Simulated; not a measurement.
Substrate model: alpha-Al2O3(0001), fully hydroxylated, (sqrt3 x sqrt3)R30 cell, 3 oxygen layers, lowest OH layer fixed; cell 8.3 x 8.3 Å at 120°; about 4 Å thick over the host's atoms, 18 atoms held. Level of theory: PBE-D3(BJ) (plane waves to 420 eV, PAW). Sampling: 1x1x1 k points. The slab states were run without spin polarisation. Slab thickness, cell and mesh are as stated and are not converged limits. Each barrier is the saddle point's height over the relaxed start (climbing-image NEB, finished by a saddle search where needed); no vibrational corrections are included. The saddle order is not shown. The ends were relaxed from one prepared geometry each.

Consider this step: H2O attacks the fragment of BF3 (twice exchanged) and HF forms. It starts from the surface left by an earlier step (the surface fragment of BF3 exchanges a second ligand with a neighbouring O-H group), after HF has left. Bonds to break: B(a0)-F(a1), O(c0)-H(c1). Bonds to form or keep: B(a0)-O(c0), F(a1)-H(c1).

Relaxed start, atoms near the reaction:

```csv
atom,x (Å),y (Å),z (Å)
O(0),-6.368,5.376,6.227
O(1),-1.976,2.824,6.362
O(2),-4.060,6.928,6.179
O(3),-3.839,4.171,6.260
O(4),0.844,4.099,6.149
O(5),-1.561,8.356,6.192
O(6),-1.596,5.400,6.094
O(7),-4.092,1.246,6.151
O(8),-6.432,2.790,6.172
Al(9),-2.469,1.392,5.308
Al(10),-4.778,5.463,5.355
Al(11),-0.004,5.502,5.305
Al(13),-2.378,4.163,4.882
O(15),-0.933,1.408,4.066
O(16),-3.142,2.670,4.013
O(18),-5.528,4.221,4.053
O(19),-0.752,4.225,4.014
O(21),-3.308,5.504,4.015
H(48),0.412,2.131,6.290
H(50),-3.087,6.977,6.090
H(53),-1.295,8.637,7.080
H(54),-1.833,5.581,7.031
H(55),-4.697,2.014,6.112
H(56),0.534,7.128,7.095
B(a0),-3.047,3.379,7.023
F(a1),-3.250,3.220,8.349
O(c0),-2.637,6.182,8.519
H(c1),-2.994,5.409,8.988
H(c2),-3.395,6.528,7.996
```

Task: Predict the barrier and the reaction energy of this step.

Result: Barrier 1.48 eV forward and 1.26 eV back, reaction energy +0.23 eV (the top comes from a saddle search started at the highest image of an unfinished band).

Task: How long are the bonds that change, at the top of the path?

Result: 
```csv
pair,start (Å),top (Å),end (Å)
B(a0)-F(a1),1.35,1.78,3.51
B(a0)-O(c0),3.20,1.59,1.40
F(a1)-H(c1),2.29,1.17,0.96
O(c0)-H(c1),0.97,1.21,1.77
```
